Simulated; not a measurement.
```
CELL_PARAMETERS angstrom
      3.97622     0.00000     0.00000
      0.00000     3.97622     0.00000
      0.00000     0.00000    34.17968
ATOMIC_POSITIONS crystal
  Sr 0.00000 0.00000 0.99999
  O  0.50000 0.50000 0.98757
  Hf 0.50000 0.50000 0.06169
  O  0.50000 0.00000 0.04820
  O  0.00000 0.50000 0.04820
  Sr 0.00000 0.00000 0.13524
  O  0.50000 0.50000 0.11915
  Hf 0.50000 0.50000 0.19550
  O  0.50000 0.00000 0.18245
  O  0.00000 0.50000 0.18245
  Sr 0.00000 0.00000 0.26904
  O  0.50000 0.50000 0.25294
  Hf 0.50000 0.50000 0.32933
  O  0.50000 0.00000 0.31627
  O  0.00000 0.50000 0.31627
  Sr 0.00000 0.00000 0.40246
  O  0.50000 0.50000 0.38674
  Hf 0.50000 0.50000 0.46234
  O  0.50000 0.00000 0.44913
  O  0.00000 0.50000 0.44913
  Na 0.00000 0.00000 0.53067
  O  0.50000 0.50000 0.52033
  Nb 0.50000 0.50000 0.58081
  O  0.50000 0.00000 0.57843
  O  0.00000 0.50000 0.57843
  Na 0.00000 0.00000 0.64171
  O  0.50000 0.50000 0.63698
  Nb 0.50000 0.50000 0.69787
  O  0.50000 0.00000 0.69491
  O  0.00000 0.50000 0.69491
  Na 0.00000 0.00000 0.75742
  O  0.50000 0.50000 0.75382
  Nb 0.50000 0.50000 0.81490
  O  0.50000 0.00000 0.81186
  O  0.00000 0.50000 0.81186
  Na 0.00000 0.00000 0.87320
  O  0.50000 0.50000 0.87074
  Nb 0.50000 0.50000 0.93243
  O  0.50000 0.00000 0.92965
  O  0.00000 0.50000 0.92965
```

These are PBE (plane waves to 420 eV, PAW) values and carry that method's errors. No spin–orbit coupling; the runs are not spin-polarised. Its k-point mesh 9×9×1, Fermi–Dirac width 0.05 eV.

Problem. This cell holds two materials in layers. Name them, say how far bulk SrHfO3 is strained on this in-plane lattice, and whether band offsets can be read from the middles of the layers.

Solution. A (001) superlattice of 4 unit cells of SrHfO3 and 4 of NaNbO3 (both in the cubic perovskite type), in-plane lattice that of NaNbO3; the cell holds Sr4O24Hf4Na4Nb4 (SrHfO3 and NaNbO3 held in this type, which need not be the stable form; untilted, as the cell's symmetry holds it, where a distortion can lie lower; ending in P4mm with a mean c/a of 1.07, so no longer cubic).
| Quantity | Value |
|---|---|
| strain of bulk SrHfO3 held on this lattice, in plane (the SrHfO3 layer in this cell is also polar and stretched along the normal) | -4.20 % |
| band offsets | not given, since the middle of a layer isn't like its bulk (the planes rumple: in each, the metal atoms sit above the oxygens along the normal, a polar distortion) |
